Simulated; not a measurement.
# Unnamed-code run on ScZn3 (P6_3/mmc, 8 atoms in the cell): self-consistent single point

Method: LDA (PW92), PAW files made with PBE (plane waves; the unnamed code).

Input:

Unnamed-code input:
```yaml
crystal:
  lattice:
    - [5.806845, 0.000000, 0.000000]
    - [-2.903422, 5.028875, 0.000000]
    - [0.000000, 0.000000, 4.289779]
  atoms:
    - { symbol: Sc, position: [0.333333, 0.666667, 0.750000] }
    - { symbol: Sc, position: [0.666667, 0.333333, 0.250000] }
    - { symbol: Zn, position: [0.842665, 0.685330, 0.750000] }
    - { symbol: Zn, position: [0.157335, 0.314670, 0.250000] }
    - { symbol: Zn, position: [0.157335, 0.842665, 0.250000] }
    - { symbol: Zn, position: [0.842665, 0.157335, 0.750000] }
    - { symbol: Zn, position: [0.314670, 0.157335, 0.750000] }
    - { symbol: Zn, position: [0.685330, 0.842665, 0.250000] }
kpoints:
  mp_grid: { grid: [5, 5, 5] }
hamiltonian:
  xc: lda
  pseudopotentials: { paw: { folder: ./paw }, kind: paw }
scf:
  occupations: { method: fermi_dirac, width: 0.05 }
output:
  forces: true
  eigenvalues: true
  stress: true
```

The program printed (abridged):

```
WARN the atoms were moved onto the symmetric positions of the space group found under crystal.symmetry.tolerance 1.0e-5 (fractional …
WARN basis.ecutwfc = 420 eV, the default
WARN dft: RAYON_NUM_THREADS=1 ignored (pool sized by the plan → 1); use --threads N
Pseudopotentials: kind: paw
Pseudopotential: Sc, paw, valence charge 11
Pseudopotential: Zn, paw, valence charge 12
Crystal: 8 atoms, lattice volume = 125.270 Å³
Basis set: ecut = 420 eV, 2451 PW (Γ)
Bands: 57, of which v1, the nominal top of the filled ones, is band 47 counted from 1 (46 counted from 0)
Symmetry: 24 space group operations
Space group: P63/mmc (ITA 194), of the structure as read, at distance tolerance 5.0e-5 Å
k-points: 15 of 125
PAW frozen core: Sc, regenerated for the run's functional, and the local potential with it
PAW frozen core: Zn, regenerated for the run's functional, and the local potential with it
Initial density: superposition of atomic densities (chi_scale 0.1, normalization cell, long waves kept (reshape's long-wave potential 0.00 eV rms))
Initial wavefunctions: pseudopotential atomic-orbital guess
Eigensolver: davidson
Functional: x = slater, c = lda
SCF iter   1: F=—  HF=-23661.988346 eV  |F-HF|=—  |Δ(HF+E_count)|=         —  Δρ=1.08e-1  dr2=1.76e1  ethr=3.10e-3  ⟨swp⟩=5.9  Hψ=3539  notcnv=0
all-band conjugate gradients solve this SCF's bands
preconditioner: auto → Kerker (q_TF=auto, 2.601 Å⁻¹)
SCF iter   2: F=—  HF=-23659.210283 eV  |F-HF|=—  |Δ(HF+E_count)|=    2.78e0  Δρ=2.97e-2  dr2=3.28e0  ethr=3.10e-3  ⟨swp⟩=2.8  Hψ=1740  notcnv=0  defer=27
SCF iter   3: F=—  HF=-23658.541664 eV  |F-HF|=—  |Δ(HF+E_count)|=   6.69e-1  Δρ=2.05e-2  dr2=1.27e0  ethr=3.10e-3  ⟨swp⟩=3.0  Hψ=1641  notcnv=0  defer=29
SCF iter   4: F=—  HF=-23658.288376 eV  |F-HF|=—  |Δ(HF+E_count)|=   2.53e-1  Δρ=7.27e-3  dr2=6.55e-2  ethr=1.35e-3  ⟨swp⟩=2.5  Hψ=1522  notcnv=0  defer=29
SCF iter   5: F=—  HF=-23658.293252 eV  |F-HF|=—  |Δ(HF+E_count)|=   4.88e-3  Δρ=2.93e-3  dr2=9.76e-3  ethr=6.97e-5  ⟨swp⟩=2.5  Hψ=1692  notcnv=0  defer=28
SCF iter   6: F=—  HF=-23658.291011 eV  |F-HF|=—  |Δ(HF+E_count)|=   2.24e-3  Δρ=4.99e-4  dr2=4.72e-4  ethr=1.04e-5  ⟨swp⟩=2.0  Hψ=1400  notcnv=0  defer=28
SCF iter   7: F=—  HF=-23658.291019 eV  |F-HF|=—  |Δ(HF+E_count)|=   7.68e-6  Δρ=1.35e-4  dr2=3.83e-5  ethr=5.02e-7  ⟨swp⟩=2.0  Hψ=1412  notcnv=0  defer=28
SCF iter   8: F=—  HF=-23658.291009 eV  |F-HF|=—  |Δ(HF+E_count)|=   9.65e-6  Δρ=2.73e-5  dr2=1.15e-6  ethr=4.08e-8  ⟨swp⟩=2.6  Hψ=1354  notcnv=0  defer=28
SCF iter   9: F=-23658.291009 eV  HF=-23658.291009 eV  |F-HF|=2.18e-8  |Δ(HF+E_count)|=   2.14e-7  Δρ=5.55e-6  dr2=2.87e-8  ethr=1.06e-10  ⟨swp⟩=10.4  Hψ=4225  notcnv=0
SCF 1 converged in 9 iterations: F = -23658.291009 eV  dr2 = 2.87e-8
SCF converged after 9 iterations
Free energy (F): -23658.291009 eV
Harris-Foulkes:  -23658.291009 eV  (|F-HF|=2.18e-8)
Internal energy: -23658.259583 eV  (E = F + TS)
E sigma→0 (E₀):  -23658.275296 eV
Entropy (-TS):   -0.031425 eV (-3.928 meV/atom)
Fermi energy:    11.175323 eV
--- Per-component energies (eV) ---
  E_band       = 32.773659
  E_kinetic    = 1313.736356
  E_local      = -12072.304438  (includes V_loc(G=0)·N_el)
  E_nonlocal   = 5196.803353
  E_hartree    = 4489.443651
  E_xc         = -644.422010
  E_vxc        = -530.128966  (∫ρ·V_xc dr)
  E_paw        = -12823.667668  (= ΣΔE_a)
  E_vpaw       = -2854.229898  (= ΣTr[D̂ρ^β])
  E_aug_tail   = -0.001493  (compensation charges beyond the density's cutoff)
  E_ewald      = -9127.800042
  E_core_change = 9.952707  (= ΣΔE_core)
  E_smearing   = -0.031425  (= −TS)
  E_closure    = -0.000000  (closes the sum)
  Σ components = -23658.291009   (vs F -23658.291009, Δ=0.00e0)
--- Forces (eV/Å), atoms counted from 1 ---
  atom   1  Sc     0.00000000     0.00000000     0.00000000
  atom   2  Sc     0.00000000    -0.00000000    -0.00000000
  atom   3  Zn     0.00000000     0.01449690    -0.00000000
  atom   4  Zn    -0.00000000    -0.01449690     0.00000000
  atom   5  Zn    -0.01255468     0.00724845    -0.00000000
  atom   6  Zn     0.01255468    -0.00724845     0.00000000
  atom   7  Zn    -0.01255468    -0.00724845     0.00000000
  atom   8  Zn     0.01255468     0.00724845     0.00000000
  max |Σ_I F_I| component: 5.20e-18 eV/Å
--- Stress (GPa, compression-positive) ---
       -3.328729      -0.000000       0.000000
        0.000000      -3.328729      -0.000000
        0.000000      -0.000000      -3.874650
  P = ⅓ Tr σ = -3.5107 GPa (-35.107 kbar)
  The stress holds the Pulay correction. Without it, at fixed plane waves, as pw.x and ABINIT print it: P = -3.5501 GPa
--- Band table (eV; the first three rows and the last of 15) ---
  k-point 0: bands = ["-37.5400", "-37.5347", "-16.5326", "-16.5093", "-16.4764", "-16.4764", "-16.4465", "-16.4465", "1.8161", "3.3205", "3.3547", "3.3678", "3.3875", "3.3875", "3.4440", "3.4440", "3.6076", "3.6076", "3.6368", "3.6698", "3.8223", [...]
  k-point 1: bands = ["-37.5393", "-37.5350", "-16.5363", "-16.5175", "-16.4729", "-16.4729", "-16.4486", "-16.4486", "2.1574", "3.2606", "3.3371", "3.3371", "3.3965", "3.4096", "3.4461", "3.4461", "3.7215", "3.7215", "3.7312", "3.7361", "3.7361", [...]
  k-point 2: bands = ["-37.5376", "-37.5359", "-16.5401", "-16.5329", "-16.4643", "-16.4643", "-16.4550", "-16.4550", "2.9594", "3.2137", "3.3444", "3.3444", "3.4799", "3.5151", "3.5151", "3.5737", "3.5859", "3.5859", "3.6422", "3.7082", "3.7082", [...]
  k-point 14: bands = ["-37.5369", "-37.5365", "-16.5412", "-16.5397", "-16.4676", "-16.4588", "-16.4558", "-16.4547", "3.2850", "3.3646", "3.4246", "3.4694", "3.5450", "3.5649", "3.6480", "3.6767", "3.7441", "3.7465", "3.8217", "3.8339", "3.8606", [...]
```

The run converged in 9 iterations.

The starting cell comes from a database of computed structures (which also holds hypothetical and non-ambient phases and stackings), without a prior relaxation at this level. Its lattice was rescaled by a random factor within 2.5 % of one. With a pressure of about -4 GPa the cell is away from its equilibrium volume at this level. The unnamed code's pressure includes its estimate of the finite-basis (Pulay) stress.
